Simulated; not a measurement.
## What isotropic strain +2.50 % does to BN

The reference is BN in the zinc blende structure (space group F-43m, No. 216; a = 3.610 Å).

One thing is altered: an isotropic linear strain of +2.50 %, atoms relaxed at fixed cell.

Level of theory: r2SCAN, PAW, cutoff 500 eV, without spin-orbit coupling. Settings: 16×16×16 k-points, 0.05 eV Fermi–Dirac smearing.

| quantity | base | changed | shift |
|---|---|---|---|
| volume per atom | 5.88 Å³ | 6.33 Å³ | +0.45 Å³ |
| space group | F-43m (No. 216) | F-43m (No. 216) | – |
| shortest interatomic distance | 1.563 Å | 1.602 Å | +0.039 Å |
| energy relative to the base (free energy F) | 0 meV/atom | +38 meV/atom | +38 meV/atom |
| pressure | 0.00 GPa | -25.34 GPa | -25.34 GPa |
| band gap | 5.00 eV | 4.90 eV | -0.10 eV |
| gap character | indirect, Γ → X | indirect, Γ → X | – |
| smallest direct gap | 9.59 eV | 9.21 eV | -0.374 eV |
| mean gap deformation potential ΔEg/Δln V | – | -1.4 eV | – |
| electron mass | 0.87 mₑ along k, 0.29 mₑ across (at X) | 0.90 mₑ along k, 0.30 mₑ across (at X) | – |
| hole mass (degenerate bands, along [100]) | 0.48, 0.51, 0.51 mₑ (at Γ) | 0.45, 0.54, 0.54 mₑ (at Γ) | – |

Masses are band curvatures over ±0.01 Å⁻¹ around the edge. Along k means along the line from Γ to the band edge. Stability against distortions was not tested.
